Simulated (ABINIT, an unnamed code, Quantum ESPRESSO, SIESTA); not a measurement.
# ScAl (Cmcm, 4 atoms in the cell) computed with different codes at matched settings

Self-consistent single point.

```
CELL_PARAMETERS angstrom
      2.16967    -5.26545     0.00000
      2.16967     5.26545     0.00000
      0.00000     0.00000     3.78223
ATOMIC_POSITIONS crystal
  Sc 0.86468 0.13532 0.25000
  Sc 0.13532 0.86468 0.75000
  Al 0.58450 0.41550 0.25000
  Al 0.41550 0.58450 0.75000
```

Shared settings, as the unnamed code writes them: kpoints.mp_grid.grid = 4 4 4; scf.occupations.method = fermi_dirac; scf.occupations.width = 0.0073 Ry. Potentials and cutoffs stand in the table.

```json
[
 {"code": "ABINIT", "model": "PBEsol, PAW (JTH v2.0 PBE PAW, files made for PBE)", "pressure (GPa)": "-2.60", "largest force (eV/Å)": "0.189", "cutoff": "30 Ha"},
 {"code": "unnamed code", "model": "PBEsol, PAW files made with PBE", "pressure (GPa)": "-2.70", "largest force (eV/Å)": "0.180", "cutoff": "default"},
 {"code": "SIESTA", "model": "GGA PBEsol, numerical atomic orbitals DZP, PseudoDojo PBEsol standard norm-conserving potentials (rewritten from UPF to PSML)", "pressure (GPa)": "-2.99", "largest force (eV/Å)": "0.267", "cutoff": "grid 400 Ry"},
 {"code": "Quantum ESPRESSO", "model": "PBEsol, PseudoDojo standard norm-conserving (PBESOL) pseudopotentials", "pressure (GPa)": "-2.74", "largest force (eV/Å)": "0.172", "cutoff": "80 Ry"}
]
```

Size of the force on each atom (eV/Å): Sizes of forces hide their directions.

```
code                Sc1    Sc2    Al3    Al4
----------------  -----  -----  -----  -----
ABINIT            0.067  0.067  0.189  0.189
unnamed           0.066  0.066  0.180  0.180
SIESTA            0.068  0.068  0.267  0.267
Quantum ESPRESSO  0.065  0.065  0.172  0.172
```

The spread over the programs that give each value: pressure within 0.39 GPa; largest force within 0.095 eV/Å.

SIESTA uses small atom-centred bases, whose incompleteness enters pressures, forces and empty levels differently from a plane-wave cutoff. The unnamed code's pressure is given at a fixed set of plane waves, as the other plane-wave codes print theirs. In the force vectors, SIESTA (by 0.087) lies more than 0.08 eV/Å from the median of the plane-wave programs.

On the base mesh (6 6 6) the same programs gave: the unnamed code pressure -2.62 GPa; Quantum ESPRESSO pressure -2.66 GPa; ABINIT pressure -2.51 GPa; SIESTA pressure -2.93 GPa. The forces are far from converged on the 4 4 4 mesh: the unnamed code's largest force falls from 0.180 eV/Å there to 0.077 eV/Å on 6 6 6. The forces above thus compare the codes at one coarse mesh and aren't the crystal's converged forces.

The starting cell comes from a database of computed structures (which also holds hypothetical and non-ambient phases and stackings), without a prior relaxation at this level. Its lattice was rescaled by a random factor within 2.5 % of one.

Left out of this page: CP2K (on another mesh); Elk (not drawn, or without a comparable value).

Keys are those of the unnamed code.
